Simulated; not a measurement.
## Response to strain in MoS2

Start from MoS2 in the 3R-MoS2 type structure (space group R3m, No. 160; layered, stacked along the Cartesian z axis).

```yaml
crystal:
  lattice:
    - [1.57655, 0.91022, 5.99710]
    - [-1.57655, 0.91022, 5.99710]
    - [0.00000, -1.82045, 5.99710]
  atoms:
    - { symbol: Mo, position: [0.00002, 0.00002, 0.00002] }
    - { symbol: S, position: [0.75355, 0.75355, 0.75355] }
    - { symbol: S, position: [0.57974, 0.57974, 0.57974] }
```

Cartesian axes are those of the cell as printed.

Strains are applied to the cell and any free atomic positions relax; under biaxial strain the out-of-plane vector relaxes too.

All numbers come from PBE-D3(BJ)/PAW, no spin-orbit coupling.

Candidates:
(a) biaxial strain −1.86 %, plane normal [001], relaxed out of plane
(b) tensor shear ε_yz = +3.15 %
(c) uniaxial strain ε_xx = +0.25 %
(d) uniaxial strain ε_xx = −5.94 %
(e) isotropic strain −2.53 %

Notes on the quantities. energy relative to the base: free energy F.

Problem. Order them by energy relative to the base, lowest first.

Solution. (c) uniaxial strain ε_xx = +0.25 % (+0.1 meV/atom), (b) tensor shear ε_yz = +3.15 % (+6.0 meV/atom), (a) biaxial strain −1.86 %, plane normal [001], relaxed out of plane (+11 meV/atom), (e) isotropic strain −2.53 % (+26 meV/atom), (d) uniaxial strain ε_xx = −5.94 % (+52 meV/atom)

Stability against distortions was not tested.
